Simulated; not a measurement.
Start from TlCl in the CsCl type structure (space group Pm-3m, No. 221; a = 3.769 Å). Axes: x, y, z lie along the cube axes.

All numbers come from PBEsol, spin-orbit coupling left out.

Base values:

The pressure is -0.1 kbar. The band gap is 1.79 eV and the hole mass comes out as 0.21 mₑ along k, 0.54 mₑ across (at X).

Perturbation: compressive biaxial strain of 1.50 % in the plane normal to [001], as in epitaxy on a mismatched substrate; the out-of-plane cell vector and the atoms relax.

Problem. How does this affect the pressure?

Solution. The pressure (mean of the normal stresses, compression positive) goes up by 5.1 kbar (-0.1 kbar → 5.0 kbar).

Problem. Predict the new band gap.

Solution. The band gap shrinks by 0.149 eV (1.79 eV → 1.65 eV).

Problem. What does the calculation give for the hole mass after the change?

Solution. The hole mass becomes 0.20 mₑ along k, 0.55 mₑ across (at Z, the zone-boundary point along [001], no longer equivalent to X in the plane) (base: 0.21 mₑ along k, 0.54 mₑ across (at X)).

Spin-orbit coupling, missing from the scalar runs, can matter with Tl. Effective masses come from finite differences of ±0.01 Å⁻¹. Along k means along the line from Γ to the band edge. Stability against distortions was not tested.
